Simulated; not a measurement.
The parent structure is GaN in the zinc blende structure (space group F-43m, No. 216; a = 4.5485 Å). Axes: x, y, z lie along the cube axes.

Method: Kohn–Sham DFT with the PBE functional, run with PAW and 420 eV plane waves, no SOC.

Base values:

Valence-band top at Γ: 0.00, 0.00, 0.00 eV
Band gap: 1.54 eV
Electron mass: 0.14 mₑ (at Γ)

One thing is altered: uniaxial strain ε_zz = −1.50 %, all other strain components held at zero; the atoms relax in the strained cell.

Question: What happens to the energy relative to the base, stress, valence-band top at Γ, band gap and electron mass?

Answer: The energy rises by 2.1 meV/atom; the stress (xx, yy, zz, yz, xz, xy; compression positive) amounts to (2.09, 2.09, 3.86, 0.00, 0.00, 0.00) GPa; the valence-band top at Γ (three highest levels, from the VBM) changes from 0.00, 0.00, 0.00 eV to 0.00, -0.07, -0.07 eV; the band gap grows by 0.05 eV to 1.59 eV; the electron mass goes from 0.14 mₑ (at Γ) to 0.15 mₑ (at Γ).

Masses are band curvatures over ±0.01 Å⁻¹ around the edge. Stability against distortions was not tested. This is not the structure that GaN has at room temperature and ambient pressure.
